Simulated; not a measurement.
Data:

```yaml
crystal:
  lattice:
    - [3.66811, 0.00000, 0.00000]
    - [-1.83405, 3.17668, 0.00000]
    - [0.00000, 0.00000, 11.65011]
  atoms:
    - { symbol: Sn, position: [0.33333, 0.66667, 0.62508] }
    - { symbol: Sn, position: [0.66667, 0.33333, 0.12508] }
    - { symbol: S, position: [0.66667, 0.33333, 0.75191] }
    - { symbol: S, position: [0.33333, 0.66667, 0.25191] }
    - { symbol: S, position: [0.00000, 0.00000, 0.99800] }
    - { symbol: S, position: [0.00000, 0.00000, 0.49800] }
```

The numbers are results of PBE+D3BJ, rigid bands (plane waves, PAW, scalar-relativistic), not measurements. Condition of this run: functional PBE, cell relaxed with it. How the cell was made: cell and atoms relaxed with PBE+d3bj.

Question: What conductivity effective mass do dilute electrons have at 300 K?

Answer: 0.36 (x), 0.36 (y), 0.48 (z) mₑ.

Question: What conductivity effective mass do dilute holes have at 300 K?

Answer: 4.6 (x), 4.6 (y), 0.43 (z) mₑ.

Question: And the band gap?

Answer: 1.07 eV at this level; semilocal functionals usually fall short of the measured gap.

Rigid bands, one relaxation time for all states, no polarons. Spin-orbit coupling is left out; where it splits the top of the valence band it changes the hole mass and lowers the gap. Geometry: cell and atoms relaxed with PBE+D3(BJ).

SnS2 (P6_3mc) is not the form stable at room temperature and pressure; it is a metastable, high-pressure, high- or low-temperature or hypothetical form.
